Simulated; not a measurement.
# What strain tensor (xx, yy, zz, yz, xz, xy) = (+0.19, +0.63, +0.92, −0.63, −0.27, +1.62) % does to FeSi

Base system: FeSi (space group P2_13, No. 198; a = 4.448 Å; non-magnetic). Axes: x, y, z lie along the cube axes.

The change: the symmetric strain tensor [0.0019 0.0162 -0.0027; 0.0162 0.0063 -0.0063; -0.0027 -0.0063 0.0092], atoms relaxed at fixed cell.

Level of theory: PBE, spin-orbit coupling left out. k-mesh 11×11×11 (Γ-centred); smearing 0.05 eV (Fermi–Dirac).

The volume per atom increases by 0.19 Å³ to 11.19 Å³ and the space group becomes P1 (No. 1) (base: P2_13 (No. 198)). The shortest interatomic distance drops by 0.020 bohr, from 4.299 bohr to 4.279 bohr and the energy increases by 8.6 meV/atom. The pressure (mean of the normal stresses, compression positive) goes from zero to -3.42 GPa and the band gap decreases by 0.06 eV to 0.10 eV (uncertain: the edges found look like a band crossing or inverted bands; both cells). The largest internal atomic displacement amounts to 0.013 Å and the stress (xx, yy, zz, yz, xz, xy; compression positive) amounts to (-2.55, -3.46, -4.25, 1.78, 0.73, -4.69) GPa.

Stability against distortions was not tested. Seeded moments were not kept for the base. All final runs are without spin polarisation. A zero or small gap of FeSi can be the functional's error rather than a property of the material.
